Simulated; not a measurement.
# A computed series for BeTe: response to strain

Consider BeTe in the zinc blende structure (space group F-43m, No. 216; a = 5.664 Å). Axes: x, y, z lie along the cube axes.

Strains are applied to the cell and any free atomic positions relax.

Level of theory: PBE (PAW, no spin-orbit coupling).

| uniaxial strain ε_zz (%) | band gap (eV) |
|---|---|
| -3 | 1.71 |
| -2.5 | 1.77 |
| -2 | 1.82 |
| -1.5 | 1.87 |
| -1 | ? |
| -0.5 | 1.98 |
| 0 | 2.03 |

### Question
Fit E_g = E₀ + Dε (ε in %) to the rows shown and predict the withheld row.

### Answer
Least squares on the printed values gives E₀ = 2.03 eV, D = 106 meV per % of strain (largest residual 0.00 eV); this predicts 1.93 eV, and the run gives 1.92 eV, in agreement.

With Te present, leaving out spin-orbit coupling can change the band edges. No phonon test of stability was made.
